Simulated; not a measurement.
Start of a relaxation of Ni-slab on MoS2 (a run towards one local minimum of the spacing) (MoS2 trigonal-prismatic (1H); layers strained to one cell; started ferromagnetic):

```xyz
40
Lattice="6.3080 0.0000 0.0000 -3.1540 5.4629 0.0000 0.0000 0.0000 30.0480" Properties=species:S:1:pos:R:3 pbc="T T T"
S      1.5770     0.9105     9.0000
S      0.0000     3.6419     9.0000
S      4.7310     0.9105     9.0000
S      3.1540     3.6419     9.0000
Mo     0.0000     1.8209    10.5600
Mo    -1.5770     4.5524    10.5600
Mo     3.1540     1.8209    10.5600
Mo     1.5770     4.5524    10.5600
S      1.5770     0.9105    12.1200
S      0.0000     3.6419    12.1200
S      4.7310     0.9105    12.1200
S      3.1540     3.6419    12.1200
Ni     0.4506     1.3007    15.0200
Ni     0.0000     3.6419    15.0200
Ni     2.7034     0.5203    15.0200
Ni     2.2528     2.8615    15.0200
Ni     1.8023     5.2027    15.0200
Ni     4.5057     2.0811    15.0200
Ni    -2.2528     4.4223    15.0200
Ni     0.0000     0.0000    17.0292
Ni    -0.4506     2.3412    17.0292
Ni    -0.9011     4.6825    17.0292
Ni     1.8023     1.5608    17.0292
Ni     1.3517     3.9020    17.0292
Ni     4.0551     0.7804    17.0292
Ni     3.6046     3.1216    17.0292
Ni     5.4068     1.0405    19.0384
Ni    -1.3517     3.3818    19.0384
Ni     1.3517     0.2601    19.0384
Ni     0.9011     2.6014    19.0384
Ni     0.4506     4.9426    19.0384
Ni     3.1540     1.8209    19.0384
Ni     2.7034     4.1622    19.0384
Ni     0.4506     1.3007    21.0475
Ni     0.0000     3.6419    21.0475
Ni     2.7034     0.5203    21.0475
Ni     2.2528     2.8615    21.0475
Ni     1.8023     5.2027    21.0475
Ni     4.5057     2.0811    21.0475
Ni    -2.2528     4.4223    21.0475
```
Starting moments (μB, in the order of the record's atoms S S S S Mo Mo Mo Mo S S S S Ni Ni Ni Ni Ni Ni Ni Ni Ni Ni Ni Ni Ni Ni Ni Ni Ni Ni Ni Ni Ni Ni Ni Ni Ni Ni Ni Ni): 0.0 0.0 0.0 0.0 0.0 0.0 0.0 0.0 0.0 0.0 0.0 0.0 0.7 0.7 0.7 0.7 0.7 0.7 0.7 0.7 0.7 0.7 0.7 0.7 0.7 0.7 0.7 0.7 0.7 0.7 0.7 0.7 0.7 0.7 0.7 0.7 0.7 0.7 0.7 0.7.

All values below come from PBE+D3(BJ) (plane waves to 420 eV, PAW). Spin–orbit coupling is left out. Its k-point mesh 6×6×1, Fermi–Dirac width 0.05 eV. A dipole correction is on.

Held fixed: the whole cell; x and y of atoms 27, 28, 29, 30, 31, 32, 33, 34, 35, 36, 37, 38, 39, 40 are held; free forces relaxed under 0.02 eV/Å.

Problem. What does it relax into, and how much energy is released?

Solution. The energy falls by 1.701 eV, and the end has space group P3, which the start had and the run cannot lower; the largest move of an atom within the cell is 0.610 Å (S9).

```xyz
40
Lattice="6.3080 0.0000 0.0000 -3.1540 5.4629 0.0000 0.0000 0.0000 30.0480" Properties=species:S:1:pos:R:3 pbc="T T T"
S      1.5849     0.9100     9.5361
S      0.0000     3.6419     9.5318
S      4.7274     0.9176     9.5361
S      3.1496     3.6353     9.5361
Mo     0.0038     1.8071    11.0926
Mo    -1.5909     4.5561    11.0926
Mo     3.1540     1.8210    11.1072
Mo     1.5871     4.5626    11.0926
S      1.5903     0.8951    12.7301
S      0.0000     3.6419    12.6131
S      4.7376     0.9297    12.7301
S      3.1340     3.6381    12.7301
Ni     0.4855     1.2957    14.7150
Ni     0.0000     3.6419    14.7224
Ni     2.6783     0.5214    14.7348
Ni     2.2664     2.8827    14.7348
Ni     1.7892     5.2354    14.7150
Ni     4.5173     2.0587    14.7348
Ni    -2.2746     4.3946    14.7150
Ni     0.0000     0.0000    16.7742
Ni    -0.4415     2.3362    16.7686
Ni    -0.9100     4.6771    16.7686
Ni     1.8053     1.5704    16.7884
Ni     1.3515     3.9124    16.7686
Ni     4.0453     0.7783    16.7884
Ni     3.6113     3.1142    16.7884
Ni     5.4068     1.0405    18.8216
Ni    -1.3517     3.3818    18.8217
Ni     1.3517     0.2601    18.8216
Ni     0.9011     2.6014    18.8217
Ni     0.4506     4.9426    18.8217
Ni     3.1540     1.8210    18.8288
Ni     2.7034     4.1622    18.8216
Ni     0.4506     1.3007    20.8664
Ni     0.0000     3.6419    20.8636
Ni     2.7034     0.5203    20.8662
Ni     2.2528     2.8615    20.8662
Ni     1.8023     5.2027    20.8664
Ni     4.5057     2.0811    20.8662
Ni    -2.2528     4.4223    20.8664
```
Starting moments (μB, in the order of the record's atoms S S S S Mo Mo Mo Mo S S S S Ni Ni Ni Ni Ni Ni Ni Ni Ni Ni Ni Ni Ni Ni Ni Ni Ni Ni Ni Ni Ni Ni Ni Ni Ni Ni Ni Ni): 0.0 0.0 0.0 0.0 0.0 0.0 0.0 0.0 0.0 0.0 0.0 0.0 0.7 0.7 0.7 0.7 0.7 0.7 0.7 0.7 0.7 0.7 0.7 0.7 0.7 0.7 0.7 0.7 0.7 0.7 0.7 0.7 0.7 0.7 0.7 0.7 0.7 0.7 0.7 0.7.
